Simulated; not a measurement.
# CsCl-type ScAg

All values below come from r²SCAN (plane waves, PAW).

Numerical settings: plane-wave cutoff 560 eV, 16×16×16 k mesh, Fermi–Dirac smearing 0.05 eV, no spin polarisation, scalar-relativistic PAW data made under PBE.

Cell (relaxed at this level):

```xyz
2
Lattice="3.4166 0.0000 0.0000 0.0000 3.4166 0.0000 0.0000 0.0000 3.4166" Properties=species:S:1:pos:R:3 pbc="T T T"
Sc     1.7083     1.7083     1.7083
Ag     0.0000     0.0000     0.0000
```

```json
{
 "band_gap": "none",
 "bulk_modulus": "89.0 GPa"
}
```

Note: the bulk modulus is −V dP/dV from two relaxed cells at ±2 % in volume.

Spin–orbit coupling is not included.

Static lattice: no zero-point or thermal effects.
